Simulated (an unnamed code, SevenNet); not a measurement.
For GeS₂ (I-42d, No. 122, 6 atoms in the cell; start COD 1528803), the machine-learned potential SevenNet-0 (trained on PBE and PBE+U data) gives:

* **lattice constant a**: 5.767 Å
* **c axis length**: 9.048 Å

Problem. What does r²SCAN+rVV10 in the unnamed code (PAW) give for the same quantities?

Solution. 
- lattice constant a: 5.546 Å (shrinks by 3.8 %)
- lattice parameter c: 9.093 Å (increases by 0.5 %)

Changes are worked out from the printed values.

Unless a cell is named, each level is at its own relaxed cell (SevenNet-0 25.08, r²SCAN+rVV10 23.30 Å³/atom).

Caveats: the relaxation could not lower the start's symmetry, so the cell can be a saddle point above a distorted one (SevenNet-0). The unnamed code's density-functional and Hartree–Fock values are scalar-relativistic unless marked +SOC, with PAW data made under PBE.

The unnamed code is an electronic-structure program.
